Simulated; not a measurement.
Defect migration in fcc Cu: Ag-vacancy pair (Ag on one host Cu site, one Cu site vacant), neutral cell. The step: the Ag atom itself jumps into the vacancy (Ag-vacancy distance between ideal sites 2.57 Å throughout); the atom moves 2.28 Å along (0.00, 0.44, 0.44) of the unit cell; the moving atom starts with neighbours 4 Cu at 2.58, 2 Cu at 2.62, 4 Cu at 2.67, Cu at 2.72 Å and ends with 4 Cu at 2.58, 2 Cu at 2.62, 4 Cu at 2.67, Cu at 2.72 Å. A PBE band (plane-wave PAW, a 3×3×3 k-point mesh shifted by half a step, 32 host sites, 17 SCF runs with any check of the saddle's order, static, no finite-size correction) gives a forward barrier of 0.60 eV. The saddle point's order was not checked, and it lies on a symmetry element of the cell, where a band can be held. Forms of the defect that were not tried may lie lower.

Single points at the band's start and saddle point can refine it. Rough cost of one point, in units of the band's mean SCF on the same machine:

```json
[
 {"Level": "PBE, a 5×5×5 k-point mesh shifted by half a step", "Cost of one point": "about 4"},
 {"Level": "r2SCAN at 500 eV, a 3×3×3 k-point mesh shifted by half a step", "Cost of one point": "about 2"}
]
```

Task: Which of these move the barrier by more than 0.1 eV, and how far does each move it?

Result: Not one does. PBE, a 5×5×5 k-point mesh shifted by half a step: 0.00 eV; r2SCAN at 500 eV, a 3×3×3 k-point mesh shifted by half a step: 0.00 eV. Each functional is compared with PBE at the same k-points.

The program is a quantum-chemistry and plane-wave code.
